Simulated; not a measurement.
# MoS2, response to strain

Start from MoS2 in the 3R-MoS2 type structure (space group R3m, No. 160; layered, stacked along the Cartesian z axis).

```yaml
crystal:
  lattice:
    - [1.57655, 0.91022, 5.99710]
    - [-1.57655, 0.91022, 5.99710]
    - [0.00000, -1.82045, 5.99710]
  atoms:
    - { symbol: Mo, position: [0.00002, 0.00002, 0.00002] }
    - { symbol: S, position: [0.75355, 0.75355, 0.75355] }
    - { symbol: S, position: [0.57974, 0.57974, 0.57974] }
```

Cartesian axes are those of the cell as printed.

Strains are applied to the cell and any free atomic positions relax.

Method: PBE-D3(BJ)/PAW, no spin-orbit coupling.

For the base:

| Property | Result |
|---|---|
| Band gap | 0.77 eV |

### Question
The aim is a band gap between 0.49 eV and 0.55 eV. Which of these changes reaches it?
A. isotropic strain +4.45 %
B. uniaxial strain ε_yy = +5.69 %
C. strain tensor (xx, yy, zz, yz, xz, xy) = (+0.14, −0.29, +0.18, +0.16, −0.78, +1.50) %

### Answer
B, uniaxial strain ε_yy = +5.69 %. It gives 0.51 eV; strain tensor (xx, yy, zz, yz, xz, xy) = (+0.14, −0.29, +0.18, +0.16, −0.78, +1.50) % gives 0.80 eV; isotropic strain +4.45 % gives 0.40 eV. Changes not listed may reach it too

Stability against distortions was not tested.
